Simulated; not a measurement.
Point-defect migration in rutile TiO2

Some mobile defects of rutile TiO2. Method: PBE, PAW (plane waves to 420 eV).

Barriers are those of the lowest checked hop between equivalent sites (a dopant's own exchange with the vacancy apart), from the lowest site run (climbing-image NEB, static, fixed cells, no finite-size terms; the Hf band was run on the mesh named, while the Al-vacancy pair's energies are single points on it at the geometries of a band from a coarser mesh). One hop need not carry long-range diffusion, and untried routes could be lower. Saddle orders were checked for a part of the study's bands only and are not shown. Vacancies start on their lattice site; split forms were not set up. Charge states are imposed. Spin-orbit coupling is left out.

```json
[
 {"Defect": "interstitial Hf, charge +4", "Route": "Hf moves farthest", "Hop (Å)": "1.40", "Direction in the unit cell": "(0.00, 0.00, -0.47)", "Neighbours at the saddle": "4 O at 1.99, 2 O at 2.54, 2 O at 2.56 Å", "Cell": "72 sites, 2×2×2 shifted"},
 {"Defect": "Al-vacancy pair (Al on Ti, O vacant), charge +1", "Route": "a nearby O jumps into the vacancy (Al-vacancy distance between ideal sites 1.96 Å throughout)", "Hop (Å)": "2.31", "Direction in the unit cell": "(0.35, -0.35, 0.00)", "Neighbours at the saddle": "Al at 1.69; Ti at 1.73 Å", "Cell": "72 sites, 2×2×2 shifted"}
]
```

**Question.** Order these hops by barrier, lowest first, with values.

**Answer.** interstitial Hf, charge +4: 0.06 eV; Al-vacancy pair (Al on Ti, O vacant), charge +1: 0.65 eV. Gaps under about 0.1 eV are within the calculation's error.
